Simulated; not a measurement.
Starting geometry of a relaxation of a model of amorphous Hf₁₈O₃₇Zn, as a machine-learned potential (CHGNet) left it. It is a model cell: composition and starting density were chosen by hand, and all elements were melted together.

```yaml
crystal:
  lattice:
    - [8.97818, 0.00000, 0.00000]
    - [0.00000, 8.97818, 0.00000]
    - [0.00000, 0.00000, 8.97818]
  atoms:
    - { symbol: Hf, position: [0.10765, 0.78389, 0.81978] }
    - { symbol: Hf, position: [0.77557, 0.59177, 0.92079] }
    - { symbol: Hf, position: [0.99507, 0.93309, 0.45773] }
    - { symbol: Hf, position: [0.34724, 0.04631, 0.66875] }
    - { symbol: Hf, position: [0.60734, 0.80721, 0.40903] }
    - { symbol: Hf, position: [0.48361, 0.76368, 0.82590] }
    - { symbol: Hf, position: [0.34943, 0.52570, 0.15723] }
    - { symbol: Hf, position: [0.82328, 0.27934, 0.22371] }
    - { symbol: Hf, position: [0.42034, 0.14428, 0.31795] }
    - { symbol: Hf, position: [0.02993, 0.27538, 0.86940] }
    - { symbol: Hf, position: [0.55148, 0.44064, 0.46693] }
    - { symbol: Hf, position: [0.71126, 0.12827, 0.64980] }
    - { symbol: Hf, position: [0.34132, 0.42659, 0.81141] }
    - { symbol: Hf, position: [0.94833, 0.65128, 0.23727] }
    - { symbol: Hf, position: [0.12290, 0.30157, 0.44160] }
    - { symbol: Hf, position: [0.88681, 0.52438, 0.58676] }
    - { symbol: Hf, position: [0.26533, 0.89397, 0.11686] }
    - { symbol: Hf, position: [0.84643, 0.95713, 0.01102] }
    - { symbol: O, position: [0.94757, 0.16031, 0.38988] }
    - { symbol: O, position: [0.59630, 0.29922, 0.29556] }
    - { symbol: O, position: [0.44019, 0.91337, 0.29997] }
    - { symbol: O, position: [0.86571, 0.08652, 0.81645] }
    - { symbol: O, position: [0.45068, 0.38456, 0.00752] }
    - { symbol: O, position: [0.37434, 0.40348, 0.58460] }
    - { symbol: O, position: [0.95248, 0.44139, 0.35718] }
    - { symbol: O, position: [0.40069, 0.72116, 0.04524] }
    - { symbol: O, position: [0.76971, 0.94856, 0.52495] }
    - { symbol: O, position: [0.79995, 0.49172, 0.12512] }
    - { symbol: O, position: [0.07931, 0.94529, 0.97898] }
    - { symbol: O, position: [0.68633, 0.82318, 0.91333] }
    - { symbol: O, position: [0.29039, 0.34560, 0.29676] }
    - { symbol: O, position: [0.48206, 0.84714, 0.61463] }
    - { symbol: O, position: [0.93757, 0.72661, 0.01566] }
    - { symbol: O, position: [0.12281, 0.91792, 0.64217] }
    - { symbol: O, position: [0.91772, 0.67884, 0.74672] }
    - { symbol: O, position: [0.54243, 0.11646, 0.79371] }
    - { symbol: O, position: [0.06712, 0.38929, 0.63325] }
    - { symbol: O, position: [0.96919, 0.21353, 0.07372] }
    - { symbol: O, position: [0.85665, 0.41218, 0.82152] }
    - { symbol: O, position: [0.48591, 0.60301, 0.32096] }
    - { symbol: O, position: [0.77949, 0.81718, 0.25292] }
    - { symbol: O, position: [0.16540, 0.63370, 0.19862] }
    - { symbol: O, position: [0.16320, 0.43393, 0.95229] }
    - { symbol: O, position: [0.68684, 0.61640, 0.51541] }
    - { symbol: O, position: [0.27632, 0.64212, 0.77487] }
    - { symbol: O, position: [0.23805, 0.10733, 0.46450] }
    - { symbol: O, position: [0.35200, 0.09772, 0.10760] }
    - { symbol: O, position: [0.70594, 0.10546, 0.11275] }
    - { symbol: O, position: [0.97542, 0.70394, 0.46134] }
    - { symbol: O, position: [0.23970, 0.21038, 0.78251] }
    - { symbol: O, position: [0.73705, 0.33636, 0.56761] }
    - { symbol: O, position: [0.09545, 0.90086, 0.26804] }
    - { symbol: O, position: [0.31869, 0.91554, 0.85895] }
    - { symbol: O, position: [0.51766, 0.12940, 0.52131] }
    - { symbol: O, position: [0.56991, 0.55683, 0.81379] }
    - { symbol: Zn, position: [0.52795, 0.17779, 0.99946] }
```

These are PBE, scalar-relativistic without spin-orbit coupling (plane waves to 420 eV, PAW) values and carry that method's errors. Sampling: the zone centre alone; Fermi-Dirac width 0.02 eV; no spin polarisation. The cell may change its volume and shape.

Bonds are counted up to Hf-Hf 3.34 Å, Hf-O 2.56 Å, Hf-Zn 3.01 Å, O-O 1.58 Å, O-Zn 2.26 Å, Zn-Zn 2.68 Å. Two cations that share two anions don't count as bonded, nor two that share one unless they lie closer than Hf-Hf 3.25 Å, Hf-Zn 2.93 Å, Zn-Zn 2.61 Å.

Task: What does the relaxation do?

Result: The energy falls by 38 meV/atom in 21 steps, and the largest force component goes from 0.44 to 0.005 eV/Å. The run converged. The volume changes by +0.7 %, to 729.1 Å³ (the energy change holds a step of up to some meV/atom where a fresh plane-wave basis is taken at the new cell). The cell doesn't stay cubic: its lattice vectors end at (8.602, -0.231, -0.329), (-0.231, 8.990, -0.097) and (-0.329, -0.097, 9.449) Å. Stress components of up to 0.1 GPa stay. Mean coordination at one set of cut-offs (metal atoms count anions alone where O, N, F or Cl are present): Hf 5.78 to 5.94, O 2.92 to 3.00, Zn 4.00 to 4.00.

Task: How do the atoms move (Å, apart from the cell's own change and a common shift)?

Result: 
| atom | dx | dy | dz |
|---|---|---|---|
| O33 | -0.93 | 0.05 | 0.44 |
| O49 | 0.22 | 0.23 | 0.85 |
| O41 | 0.22 | -0.21 | 0.78 |
| O30 | -0.05 | 0.49 | -0.49 |
| O29 | -0.02 | -0.65 | -0.11 |
| O35 | 0.00 | -0.37 | 0.47 |
| O39 | -0.23 | -0.51 | 0.15 |
| Hf1 | 0.01 | 0.12 | -0.55 |
| O34 | -0.06 | 0.52 | -0.11 |
| O25 | 0.20 | 0.35 | 0.25 |
| O28 | 0.33 | -0.29 | -0.01 |
| Hf2 | -0.10 | -0.42 | 0.08 |
| O36 | 0.00 | 0.38 | -0.05 |
| O38 | 0.12 | -0.33 | -0.06 |
| O22 | 0.31 | -0.11 | -0.12 |
| O23 | 0.32 | 0.09 | -0.07 |
| Hf12 | 0.08 | 0.27 | 0.15 |
| Hf15 | 0.13 | 0.24 | 0.13 |
| Hf17 | -0.05 | -0.30 | 0.04 |
| O27 | -0.04 | 0.28 | 0.06 |
| O53 | 0.01 | 0.09 | -0.26 |
| O44 | -0.13 | 0.02 | 0.24 |
| Hf8 | 0.00 | -0.23 | -0.14 |
| Hf5 | -0.06 | 0.00 | 0.24 |
| O52 | -0.16 | -0.18 | -0.05 |
| Zn56 | -0.21 | -0.09 | -0.08 |
| O43 | 0.22 | 0.00 | 0.08 |
| Hf3 | -0.12 | 0.14 | -0.11 |
| O48 | -0.06 | -0.18 | -0.11 |
| Hf7 | 0.08 | -0.08 | -0.18 |
| Hf4 | 0.00 | 0.17 | -0.13 |
| O37 | -0.11 | -0.12 | 0.14 |
| O46 | -0.05 | 0.11 | -0.17 |
| O45 | -0.10 | -0.03 | -0.18 |
| Hf18 | 0.07 | 0.02 | -0.19 |
| Hf6 | -0.03 | 0.11 | -0.16 |
| O31 | 0.16 | 0.11 | 0.04 |
| O19 | 0.02 | 0.14 | -0.13 |
| O47 | -0.11 | -0.14 | -0.01 |
| O32 | -0.13 | 0.10 | -0.07 |
| Hf10 | 0.08 | -0.11 | 0.11 |
| O40 | 0.15 | 0.00 | -0.09 |
| O42 | 0.07 | 0.04 | -0.15 |
| Hf11 | -0.09 | -0.06 | -0.11 |
| O51 | -0.01 | 0.12 | -0.09 |
| O26 | 0.06 | -0.04 | -0.13 |
| O24 | -0.14 | 0.02 | -0.05 |
| O54 | 0.00 | 0.15 | -0.03 |
| Hf16 | 0.05 | 0.10 | 0.09 |
| O20 | 0.07 | -0.11 | -0.05 |
| O55 | -0.05 | 0.06 | -0.09 |
| Hf13 | 0.06 | 0.06 | -0.08 |
| O50 | 0.08 | 0.06 | 0.06 |
| Hf9 | -0.06 | -0.08 | -0.05 |
| O21 | -0.04 | -0.06 | 0.04 |
| Hf14 | 0.02 | 0.06 | -0.01 |
